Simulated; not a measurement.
Unnamed-code run on RbAlF4 (P4/mbm, 12 atoms in the cell): self-consistent single point.

Computed with LDA (PW92), default PAW files made with PBE (plane waves; the unnamed code).

```xyz
12
Lattice="5.1375 0.0000 0.0000 0.0000 5.1375 0.0000 0.0000 0.0000 6.2912" Properties=species:S:1:pos:R:3 pbc="T T T"
Rb     0.0000     2.5688     3.1456
Rb     2.5688     0.0000     3.1456
Al     0.0000     0.0000     0.0000
Al     2.5688     2.5688     0.0000
F      1.4390     1.1297     0.0000
F      4.0078     1.4390     0.0000
F      3.6985     4.0078     0.0000
F      1.1297     3.6985     0.0000
F      0.0000     0.0000     1.7433
F      2.5688     2.5688     4.5479
F      0.0000     0.0000     4.5479
F      2.5688     2.5688     1.7433
```

Reference input (self-consistent single point, DFT, LDA (PW92), plane waves, default PAW files made with PBE): basis.ecutwfc = 420 eV; kpoints.mp_grid.grid = 7 7 5; hamiltonian.xc = lda; hamiltonian.pseudopotentials = {kind: paw} (the program's default PAW files); scf.occupations.method = methfessel_paxton; scf.occupations.width = 0.1 eV. This run's input differs from it in these lines:

Unnamed-code input:
```diff
@@ -20,3 +20,3 @@
 basis:
-  ecutwfc: 420.0
+  ecutwfc: 210.0
 kpoints:
```

Output, abridged:

```
SCF iter   1: F=—  HF=-13673.950956 eV  |F-HF|=—  |Δ(HF+E_count)|=         —  Δρ=1.90e-1  dr2=2.13e1  ethr=1.77e-3  ⟨swp⟩=8.3  Hψ=7303  notcnv=0  defer=21
all-band conjugate gradients solve this SCF's bands
preconditioner: auto → Resta (q_TF=auto, 2.416 Å⁻¹)
SCF iter   2: F=—  HF=-13665.347208 eV  |F-HF|=—  |Δ(HF+E_count)|=    8.60e0  S|Δr|=    0.00e0  Δρ=4.49e-2  dr2=7.55e-1  ethr=1.77e-3  ⟨swp⟩=3.1  Hψ=3972  notcnv=0  defer=136
   [... lines left out ...]
SCF iter   6: F=—  HF=-13665.027919 eV  |F-HF|=—  |Δ(HF+E_count)|=   5.73e-5  S|Δr|=    0.00e0  Δρ=5.99e-5  dr2=3.54e-6  ethr=1.88e-7  ⟨swp⟩=2.2  Hψ=2066  notcnv=0  defer=136
SCF iter   7: F=—  HF=-13665.027916 eV  |F-HF|=—  |Δ(HF+E_count)|=   2.74e-6  S|Δr|=    0.00e0  Δρ=9.21e-6  dr2=1.58e-7  ethr=4.43e-9  ⟨swp⟩=2.3  Hψ=2333  notcnv=0  defer=136
SCF iter   8: F=-13665.027916 eV  HF=-13665.027916 eV  |F-HF|=1.54e-9  |Δ(HF+E_count)|=   2.69e-8  S|Δr|=    0.00e0  Δρ=1.59e-6  dr2=5.34e-9  ethr=1.25e-10  ⟨swp⟩=11.3  Hψ=6664  notcnv=0
SCF 1 converged in 8 iterations: F = -13665.027916 eV  dr2 = 5.34e-9
Stability not checked (fill_not_monotonic)
Free energy (F): -13665.027916 eV
Internal energy: -13665.027916 eV  (E = F + TS)
E sigma→0 (E₀):  -13665.027916 eV
Fermi energy:    5.164900 eV
--- Forces (eV/Å), atoms counted from 1 ---
  atom   1  Rb    -0.00000000    -0.00000000     0.00000000
  atom   2  Rb     0.00000000     0.00000000     0.00000000
  atom   3  Al     0.00000000     0.00000000     0.00000000
  atom   4  Al     0.00000000     0.00000000     0.00000000
  atom   5  F      0.20595644    -0.20595644     0.00000000
   [... lines left out ...]
  atom  12  F      0.00000000     0.00000000     0.96883095
--- Stress (GPa, compression-positive) ---
        2.739679       0.000000       0.000000
        0.000000       2.739679       0.000000
        0.000000       0.000000       2.268858
  P = ⅓ Tr σ = 2.5827 GPa (25.827 kbar)
  The stress holds the Pulay correction. Without it, at fixed plane waves, as pw.x and ABINIT print it: P = -240.8827 GPa
```

The run converged in 8 iterations. Against the reference run the free energy rises by 5.92 eV/atom, the pressure goes from -2.49 to 2.58 GPa, the largest force goes from 0.363 to 0.969 eV/Å and the gap on the mesh goes from 6.897 to 6.380 eV.

The starting cell comes from a database of published, mostly measured structures (it also holds non-ambient and calculated ones), without a prior relaxation at this level. The unnamed code's pressure includes its estimate of the finite-basis (Pulay) stress. Without the estimate this run gives -240.88 GPa. The cutoff lies below the one recommended for these files.
